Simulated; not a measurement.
**BaS, response to strain**

Start from BaS in the rock salt structure (space group Fm-3m, No. 225; a = 6.429 Å). Axes: x, y, z lie along the cube axes.

Strains are applied to the cell and any free atomic positions relax; under biaxial strain the out-of-plane vector relaxes too.

The values are results of PBE (PAW, spin-orbit coupling left out), not measurements.

Candidates:
(a) biaxial strain +3.00 %, plane normal [001], relaxed out of plane
(b) biaxial strain −1.50 %, plane normal [001], relaxed out of plane
(c) biaxial strain +0.50 %, plane normal [001], relaxed out of plane
(d) biaxial strain −2.50 %, plane normal [001], relaxed out of plane
(e) biaxial strain −0.50 %, plane normal [001], relaxed out of plane

Notes on the quantities. in-plane stress: mean in-plane stress (compression positive).

Order them by in-plane stress, lowest first.

(a) biaxial strain +3.00 %, plane normal [001], relaxed out of plane (-2.5 GPa), (c) biaxial strain +0.50 %, plane normal [001], relaxed out of plane (-0.5 GPa), (e) biaxial strain −0.50 %, plane normal [001], relaxed out of plane (+0.5 GPa), (b) biaxial strain −1.50 %, plane normal [001], relaxed out of plane (+1.7 GPa), (d) biaxial strain −2.50 %, plane normal [001], relaxed out of plane (+3.0 GPa)

No phonon test of stability was made.
